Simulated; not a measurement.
Data:

End structure of a slab of composition MoS2 (6 atoms a cell, 9.8 Å from the lowest to the highest atom), a constructed model, named by its composition alone, at the in-plane lattice given:

```yaml
crystal:
  lattice:
    - [3.16100, 0.00000, 0.00000]
    - [-1.58050, 2.73751, 0.00000]
    - [0.00000, 0.00000, 27.00000]
  atoms:
    - { symbol: Mo, position: [0.66667, 0.33333, 0.35348] }
    - { symbol: S, position: [0.33333, 0.66667, 0.29552] }
    - { symbol: S, position: [0.33333, 0.66667, 0.41138] }
    - { symbol: Mo, position: [0.66667, 0.33333, 0.59928] }
    - { symbol: S, position: [0.33333, 0.66667, 0.54138] }
    - { symbol: S, position: [0.33333, 0.66667, 0.65724] }
```

Set-up: 6 atoms; mesh 9x9x1; 0.025 eV smearing; dipole correction on; all atoms relaxed; held to the start's symmetry, so lower structures may exist; no spin, no spin-orbit, no U.

Q: Predict the gap of the slab on its k-mesh from PBE with D3(BJ) dispersion.

A: 1.47 eV

Q: Give the highest filled level below the top vacuum level at the level PBE with D3(BJ) dispersion.

A: 5.66 eV
